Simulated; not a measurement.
Base system: GaN (space group Pnma, No. 62; a = 6.0645 Å, b = 3.2955 Å, c = 5.4089 Å). Axes: x, y, z lie along a, b, c of the conventional cell.

Computed with PBE (plane waves to 420 eV, PAW, no spin-orbit coupling).

Perturbation: uniaxial strain ε_xx = −1.13 %, all other strain components held at zero, atoms relaxed at fixed cell.

Stress of the strained cell less that of the base (GPa, compression positive):
```
   1.48    0.00    0.00
   0.00    0.85    0.00
   0.00    0.00    1.46
```

### Question
Which relaxed-ion elastic constants does this give?

### Answer
With tension counted positive, σ_ii/ε with ε = -0.0113: C11 ≈ 130 GPa, C12 ≈ 75 GPa and C13 ≈ 130 GPa.

Relaxations keep the symmetry of their start, so a distortion to a lower symmetry or another phase is not found. GaN in this structure type is a model phase that may not exist. This is not the ambient-pressure structure of GaN.

The program is a code for electronic structure.
